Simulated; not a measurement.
Band offset of BeTe/ZnSe (001) on GaAs by the potential line-up, from a (001) superlattice of 6 double layers of BeTe and 6 of ZnSe (both in the zinc blende type), in-plane lattice that of GaAs; the last plane of ZnSe is replaced by that of BeTe, so both interfaces are alike; the cell holds Be6Te7Zn6Se5. Offsets are the edge of ZnSe less that of BeTe.

Levels used, each named beside its values: PBE (plane waves to 420 eV, PAW); HSE06 (plane waves to 420 eV, PAW). Geometries and values that name no level are of the first. Spin–orbit coupling is left out; with elements this heavy it can move edges by tenths of an eV. Its k-point mesh 6×6×1, Fermi–Dirac width 0.01 eV. HSE06 ran on meshes of its own (5×5×4); its edges and gaps are taken over the mesh and over extra points off it, mostly where PBE has its edges.

| quantity (eV) | BeTe | ZnSe |
|---|---|---|
| valence edge over the bulk's mean potential (HSE06) | 0.446 | 0.733 |
| conduction edge over the same (HSE06) | 2.988 | 2.964 |

In the superlattice the mean electrostatic potential energy in ZnSe lies -1.036 eV against that in BeTe (PBE).

**Question.** Work out the offsets and the type of alignment.

**Answer.** Valence: 0.733 − (0.446) + (-1.036) = -0.75 eV. Conduction: 2.964 − (2.988) + (-1.036) = -1.06 eV. The junction is type II (staggered).
